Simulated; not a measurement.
## Worked sum: formation energy of Hf2SiN (P6₃/mmc) from the elements

Consider the formation energy of Hf2SiN (P6₃/mmc) from the elements. Reaction: Si (diamond) + 2 Hf (hcp) + 1/2 N2 (gas) → Hf2SiN (P6₃/mmc). A negative value means that the right-hand side lies lower. The value is per atom of the solid.

Hf2SiN (P6₃/mmc), 8 atoms in the cell; this is a structure built by hand that this text hasn't matched to a measured one. Conventional cell: a = b = 3.222 Å, c = 13.318 Å, α = β = 90.00°, γ = 120.00°.

Setting: static, neutral cells (PAW) whose structures rest at the PBE level. The program runs with its default PAW set. Other levels take these structures. The lattices are those relaxed with PBE, so at other levels the solids can be strained. A dispersion term (D3(BJ), or D4 for r2SCAN) was computed beside these levels and is taken off wherever the name lacks it. The runs are scalar-relativistic, without spin-orbit coupling.

Total energies of the cells in eV, at zero smearing width. They compare only within one column; the weights balance every element.

```json
[
 {"cell": "Hf2SiN (P6₃/mmc)", "atoms": "8", "weight": "+1", "r2SCAN": "-64989.41977"},
 {"cell": "Si (diamond)", "atoms": "2", "weight": "−1", "r2SCAN": "-1278.13039"},
 {"cell": "Hf (hcp)", "atoms": "2", "weight": "−2", "r2SCAN": "-31466.12119"},
 {"cell": "N2 (gas)", "atoms": "2", "weight": "−1", "r2SCAN": "-769.61785"}
]
```

r2SCAN: (-64989.41977) − (-1278.13039) − 2 × (-31466.12119) − (-769.61785) = -9.429 eV; dividing by 8 atoms gives -1.18 eV/atom.

What follows from the r2SCAN value: A formula unit of Hf2SiN has 4 atoms, so it forms with -1.1786 × 4 = -4.714 eV, or -454.8 kJ/mol at 96.485 kJ/mol per eV.
